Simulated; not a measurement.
```cif
data_O2Zn2
_chemical_formula_sum 'Zn2 O2'
_space_group_name_H-M_alt 'P 1'
_space_group_IT_number 1
_cell_length_a 3.27944
_cell_length_b 3.27944
_cell_length_c 5.29365
_cell_angle_alpha 90.000
_cell_angle_beta 90.000
_cell_angle_gamma 120.000
loop_
_space_group_symop_operation_xyz
  'x, y, z'
loop_
_atom_site_label
_atom_site_type_symbol
_atom_site_fract_x
_atom_site_fract_y
_atom_site_fract_z
_atom_site_occupancy
Zn1 Zn 0.66667 0.33333 0.50061 1
Zn2 Zn 0.33333 0.66667 0.00061 1
O1 O 0.66667 0.33333 0.87970 1
O2 O 0.33333 0.66667 0.37970 1
```

Levels: band masses from the program with PBE with spin-orbit coupling, rigid bands; dielectric response from LDA.

### Question
Estimate the Fröhlich constants and the polar-limited mobilities at 300 K.

### Answer
electrons: mass 0.156 mₑ, α = 0.52, about 1390 cm²/(V·s) by the iterated Boltzmann equation for weak coupling; holes: mass 2.2 mₑ, α = 1.95, intermediate coupling to a stiff mode, where neither simple mobility formula holds (ε∞ 5.1, static ε 9.7, LO 69 meV).

Model: isotropic Fröhlich coupling of one parabolic band to one effective longitudinal optical (LO) phonon, from the dielectric constants and phonon modes at the zone centre, chosen so that α equals the sum over the polar modes. Acoustic, nonpolar, intervalley and impurity scattering are left out, and they lower the mobility further; with several valleys or bands the averaged mass is a rough stand-in. Semilocal functionals tend to overestimate ε∞, which makes α low and the mobility high.
